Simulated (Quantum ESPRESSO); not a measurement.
Quantum ESPRESSO is run on CsI (Pm-3m, 2 atoms in the cell), and the run fails. The aim is a self-consistent single point with DFT, PBE, plane waves, GBRV 1.5 ultrasoft (PBE) pseudopotentials.

Cell that was meant: a = 4.6008 Å, b = 4.6008 Å, c = 4.6008 Å, α = 90.00°, β = 90.00°, γ = 90.00°.

Part of the input:

```fortran
   4.6008300000     0.0000000000     0.0000000000
   0.0000000000     4.6008300000     0.0000000000
   0.0000000000     0.0000000000     4.6008300000
ATOMIC_POSITIONS {cartesian}
Cs    0.0000000000    0.0000000000    0.0000000000
I     4.3471543230    4.3471543230    4.3471543230
K_POINTS {automatic}
```

The program printed (abridged):

```
     This program is part of the open-source Quantum ESPRESSO suite
     for quantum simulation of materials; please cite

 %%%%%%%%%%%%%%%%%%%%%%%%%%%%%%%%%%%%%%%%%%%%%%%%%%%%%%%%%%%%%%%%%%%%%%%%%%%%%%
     Error in routine read_cards (1):
     unknown option for ATOMIC_POSITION: ATOMIC_POSITIONS {CARTESIAN}
 %%%%%%%%%%%%%%%%%%%%%%%%%%%%%%%%%%%%%%%%%%%%%%%%%%%%%%%%%%%%%%%%%%%%%%%%%%%%%%

     stopping ...
```

From the messages shown, name the fault and mend the input.

The fault is a value that the program does not know. The key takes a closed list of words, and names differ between codes. To fix it, use the accepted word that matches the unit of the coordinates. Here that is bohr, which puts I at the centre of the cell; another accepted word, such as angstrom, would run but misplace it. The program stopped before any SCF iteration.

An input that runs soundly differs in these lines (not the only fix; some lines may just follow from the change or write a value another way):
```diff
-ATOMIC_POSITIONS {cartesian}
+ATOMIC_POSITIONS {bohr}
```

With that input, the run converged in 8 iterations: free energy E − TS -1754.3550 eV; top of the valence band (on the code's own zero) 2.95 eV; gap on the k-point mesh 3.82 eV; pressure 0.45 GPa (DFT, PBE, plane waves, GBRV 1.5 ultrasoft (PBE) pseudopotentials).

On the sound input: the starting cell comes from a database of computed structures (which also holds hypothetical and non-ambient phases and stackings), without a prior relaxation at this level. Its lattice was rescaled by a random factor within 2.5 % of one. Spin-orbit coupling is off.
